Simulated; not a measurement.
The parent structure is RbCl in the rock salt structure (space group Fm-3m, No. 225; a = 6.614 Å).

The values are results of r2SCAN/PAW, no SOC, not measurements.

Base values:

Lattice parameter a: 12.498 bohr
Band gap: 5.55 eV
Gap character: direct at Γ
Electron mass: 0.43 mₑ (at Γ)

Modification: cell and atoms relaxed at a pressure of 50 GPa.

**Question.** How does this affect the lattice parameter a?

**Answer.** The lattice parameter a falls by 2.351 bohr, from 12.498 bohr to 10.147 bohr.

**Question.** What happens to the band gap?

**Answer.** The band gap drops by 1.22 eV to 4.33 eV.

**Question.** Estimate the effect on the gap character.

**Answer.** The gap character goes from direct at Γ to direct at X.

**Question.** Predict the new electron mass.

**Answer.** The electron mass becomes 1.1 mₑ along k, 0.35 mₑ across (at X) (base: 0.43 mₑ (at Γ)).

Load acts through the strain it causes; cell and atoms are relaxed under it. Effective masses come from finite differences of ±0.01 Å⁻¹. Along k means along the line from Γ to the band edge. No phonon test of stability was made. No other phases were tried under pressure.
